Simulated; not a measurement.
Antifluorite Na2Te: bulk modulus by level of theory

No measured value is used here.

```csv
level (code),value (GPa),cell (Å³/atom)
LDA,22.9,29.98
PBEsol+SOC,20.1,31.74
r²SCAN+SOC,20.6,32.14
B3LYP (VWN-RPA form),19.1,33.06
Hartree–Fock,___,34.81
```

Fill in the missing entries.


- Hartree–Fock, value (GPa): 18.0

Each level is taken at its own relaxed cell. Cutoffs and k meshes differ between the levels. The program's density-functional and Hartree–Fock values are scalar-relativistic unless marked +SOC, with PAW data made under PBE.
